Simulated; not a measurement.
Starting structure for a slab of composition Li2Al7F2 (11 atoms a cell, 16.5 Å from the lowest to the highest atom), a constructed model, named by its composition alone, at the in-plane lattice given.

```yaml
crystal:
  lattice:
    - [2.86378, 0.00000, 0.00000]
    - [0.00000, 2.86378, 0.00000]
    - [0.00000, 0.00000, 33.50000]
  atoms:
    - { symbol: Al, position: [0.00000, 0.00000, 0.23881] }
    - { symbol: Al, position: [0.50000, 0.50000, 0.29925] }
    - { symbol: Al, position: [0.00000, 0.00000, 0.35970] }
    - { symbol: Al, position: [0.50000, 0.50000, 0.42015] }
    - { symbol: Al, position: [0.00000, 0.00000, 0.48060] }
    - { symbol: Al, position: [0.50000, 0.50000, 0.54104] }
    - { symbol: Al, position: [0.00000, 0.00000, 0.60149] }
    - { symbol: F, position: [0.00000, 0.00000, 0.67015] }
    - { symbol: Li, position: [0.50000, 0.50000, 0.67015] }
    - { symbol: F, position: [0.50000, 0.50000, 0.72985] }
    - { symbol: Li, position: [0.00000, 0.00000, 0.72985] }
```

These are PBE with D3(BJ) dispersion (plane waves to 420 eV, PAW) values and carry that method's errors.

Slab: 11 atoms; k 10x10x1, smearing 0.1 eV, dipole-corrected; 3 atoms held, the rest relaxed; symmetry of the start imposed; no spin, no spin-orbit, no U. Held atoms (counted from 1): 1, 2, 3.

**Question.** Which atoms move most when this structure relaxes, how far, and what energy is gained?

**Answer.** the energy falls by 0.13 eV. Moves over a fifth of the largest (Å, atoms counted from 1):

```
atom    Δx    Δy     Δz
----  ----  ----  -----
F10   0.00  0.00   0.50
Li9   0.00  0.00   0.49
F8    0.00  0.00   0.46
Li11  0.00  0.00   0.42
Al6   0.00  0.00  -0.10
```

Path of the relaxation:

```
step  E − E_final (eV)  largest force component (eV/Å)
----  ----------------  ------------------------------
1                0.128                           0.607
2                0.073                           0.466
3                0.014                           0.142
4                0.004                           0.114
5                0.001                           0.018
6                0.001                           0.018
7                0.000                           0.004
```
